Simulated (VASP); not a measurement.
# CsCl: band gap against strain

CsCl (CsCl type, Pm-3m, 37.283 Å³/atom and stress up to 0.03 GPa in the relaxed cell, cube axes along x, y and z) under a strain ε along a cube axis (axis z), the other axes held. PBE in VASP (plane waves, PAW), 480 eV, 8×8×8 Γ-centred mesh, Gaussian smearing 0.05 eV; ions are relaxed, or left where forces stay under 0.02 eV/Å, within the symmetry of each cell. Against the start cell, which lies near the measured one, the relaxed cell differs by 6.6 % in volume; the values below rest on it. Gaps are the smallest on the run's k-mesh, which can miss an edge that lies off it, without spin-orbit coupling; in all rows the valence edge lies at Γ and the conduction edge at Γ.

Here s stands for strain and Eg for gap.

```
strain (%)  gap (eV)
----------  --------
0.00           4.989
0.50           4.963
1.00           4.936
1.50           4.909
3.00               ?
```

Q: Using a straight line, estimate the missing Eg at s = 3.00 from the other rows, showing the fit.

A: Means: s 0.75000, Eg 4.9493. About the means, the sum of products is -0.066750 and the sum of squares of s is 1.2500; the slope is their ratio. Least squares gives Eg = 4.9893 - 0.05340·s. Residuals (row less fit): -0.0003, 0.0004, 0.0001, -0.0002; standard error 0.0004 (degrees of freedom: 2). Over these rows the gap moves by -5.34 ± 0.03 eV per unit strain. At the withheld row, Eg = 4.9893 - 0.05340 × 3.0 = 4.8291 eV. The calculation gives 4.826 eV, 0.0031 eV below the prediction (1.9 % of the range of Eg in the table). The row lies outside the fitted rows, so this is an extrapolation. The scatter of the fitted rows lies at the last printed digit.

A polynomial of degree 2 through the 6 other runs of the series gives 4.826 there, so most of the miss is curvature that the fit leaves out. Rows are the converged runs of the series near zero and its far end, less any whose ions stayed unrelaxed beside relaxed ones; series whose fitted rows scatter by over a few per cent of the range, as at a crossing or softening among them, aren't shown in this form. Most that stay on the fit to the last digits aren't either.
